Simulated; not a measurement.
Pair distribution function (As-Ga) of GaAs (zinc blende), cell Ga32As32, started from the crystal, held near 10 GPa [in the run: it stayed crystalline; mean temperature 321 K (target 300 K); density 5.71 g/cm³, volume -7 % from the start crystal's; Γ point only, which a denser mesh shifts by -0.4 GPa in pressure and 0.04 eV/Å in forces], from MD at 321 K. The numbers are results of PBE (plane waves, PAW), not measurements. Volume per atom 21.03 Å³, mean pressure 10.2 GPa.

```
r (Å) | g(r)
     1.50 |  0.00
     1.54 |  0.00
     1.58 |  0.00
     1.62 |  0.00
     1.66 |  0.00
     1.70 |  0.00
     1.74 |  0.00
     1.78 |  0.00
     1.82 |  0.00
     1.86 |  0.00
     1.90 |  0.00
     1.94 |  0.00
     1.98 |  0.00
     2.02 |  0.00
     2.06 |  0.00
     2.10 |  0.00
     2.14 |  0.00
     2.18 |  0.00
     2.22 |  0.05
     2.26 | # 0.55
     2.30 | ###### 3.57
     2.34 | ################### 10.7
     2.38 | ############################## 16.6
     2.42 | ########################### 14.9
     2.46 | ############### 8.12
     2.50 | ##### 2.93
     2.54 | # 0.73
     2.58 |  0.14
     2.62 |  0.01
     2.66 |  0.00
     2.70 |  0.00
     2.74 |  0.00
     2.78 |  0.00
     2.82 |  0.00
     2.86 |  0.00
     2.90 |  0.00
     2.94 |  0.00
     2.98 |  0.00
     3.02 |  0.00
     3.06 |  0.00
     3.10 |  0.00
     3.14 |  0.00
     3.18 |  0.00
     3.22 |  0.00
     3.26 |  0.00
     3.30 |  0.00
     3.34 |  0.00
     3.38 |  0.00
     3.42 |  0.00
     3.46 |  0.00
     3.50 |  0.00
     3.54 |  0.00
     3.58 |  0.00
     3.62 |  0.00
     3.66 |  0.00
     3.70 |  0.00
     3.74 |  0.00
     3.78 |  0.00
     3.82 |  0.00
     3.86 |  0.00
     3.90 |  0.00
     3.94 |  0.00
     3.98 |  0.00
     4.02 |  0.01
     4.06 |  0.03
     4.10 |  0.06
     4.14 |  0.10
     4.18 |  0.24
     4.22 | # 0.41
     4.26 | # 0.72
     4.30 | ## 1.15
     4.34 | ### 1.67
     4.38 | #### 2.26
     4.42 | ##### 3.03
     4.46 | ####### 3.79
     4.50 | ######## 4.33
     4.54 | ######## 4.66
     4.58 | ######### 4.85
     4.62 | ######## 4.65
     4.66 | ####### 4.09
     4.70 | ###### 3.52
     4.74 | ##### 2.76
     4.78 | #### 2.15
     4.82 | ### 1.50
     4.86 | ## 0.92
     4.90 | # 0.55
     4.94 | # 0.28
     4.98 |  0.16
     5.02 |  0.07
     5.06 |  0.03
```

Q: From the above, determine where the first shell ends and the number of neighbours in it.

A: g is nil from 2.7 to 4.0 Å, so any cut there serves; 4.0 Ga round each As and 4.0 As round each Ga in the shell, from n = 4πρ∫r²g(r)dr, where ρ is the number density of the neighbour species alone, half that of all atoms.
